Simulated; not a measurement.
Surface energy of the (111) surface of rock-salt NbC in its 1x1 cell (cut with top plane Nb, bottom plane C), outermost plane spacing 1.29 Å in the ideal cut, worked from total energies, which count from the potentials' own zero.

Method: PBE (plane waves to 420 eV, PAW).

Slab: 10 atoms, C5Nb5, 11.7 Å thick at the start; k 14x14x1, smearing 0.1 eV, dipole-corrected; all atoms relaxed; symmetry of the start imposed; no spin, no spin-orbit, no U.

| quantity | value |
|---|---|
| slab, C5Nb5 | -24017.1876 eV |
| bulk cell, CNb, on the slab's in-plane mesh | -4804.3162 eV |
| area of one face | 8.711 Å² |

**Question.** What surface energy follows, as the mean over the slab's two faces?

**Answer.** the slab holds N = 5 bulk cells, so E(slab) − N·E(bulk) = 4.393 eV. Divided by 2A = 17.42 Å² this is 252.2 meV/Å², and with 1 eV/Å² = 16.02 J/m², γ = 4.04 J/m².
